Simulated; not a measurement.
A periodic cell of LiF (rock salt) whose third vector is tilted, so that it holds one planar fault; atoms relaxed along the normal.

```
CELL_PARAMETERS angstrom
      2.87667     0.00000     0.00000
      0.00000     2.87667     0.00000
      0.71917     0.00000    16.27291
ATOMIC_POSITIONS crystal
  Li 0.76790 0.00000 0.92840
  F  0.98257 0.00000 0.06973
  Li 0.48210 0.50000 0.07160
  F  0.26743 0.50000 0.93027
  Li 0.95185 0.00000 0.19259
  F  0.92108 0.00000 0.31568
  Li 0.42106 0.50000 0.31575
  F  0.45176 0.50000 0.19297
  Li 0.89036 0.00000 0.43856
  F  0.85964 0.00000 0.56143
  Li 0.35964 0.50000 0.56144
  F  0.39036 0.50000 0.43857
  Li 0.82894 0.00000 0.68425
  F  0.79824 0.00000 0.80703
  Li 0.29815 0.50000 0.80741
  F  0.32892 0.50000 0.68432
```

k-points: Γ-centred 9×9×2 mesh; occupations: Fermi-Dirac, 0.050 eV; spin polarisation not allowed. Scalar-relativistic, no spin-orbit coupling.

### Question
By how much is the crystal slipped, and what fault energy does PBE give against the unslipped cell?

### Answer
On the {100} plane the upper crystal moved by 3/12 of 1/2<110>, a shift of (0.72, 0.00) Å; the fault energy is 520 mJ/m² at the held height of the stack.
